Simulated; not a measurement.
CsCl-type TiCo, treated with PBE-D4 (PAW).

Total energies, extrapolated to zero smearing (they compare only within this program, potentials and cutoff):

Magnetic elements are taken in their magnetic phases.

| system | energy (eV/atom) |
|---|---|
| CsCl-type TiCo, relaxed | -3813.6038 |
| hcp Ti | -2499.8712 |
| hcp Co | -5126.5887 |

Q: Work out the enthalpy of formation per atom.

A: ΔH_f ≈ ΔE = -3813.6038 − [1 × (-2499.8712) + 1 × (-5126.5887)]/2 = -0.374 eV/atom (0 K, no vibrations). The reference value is -0.428 ± 0.009 eV/atom (measured, 298 K, copied from a table, unchecked, not corrected to a static lattice; as tabulated in Wang et al. (2021), doi:10.1038/s41598-021-94550-5), a difference of +0.054 eV/atom.

The PAW data were made under PBE.
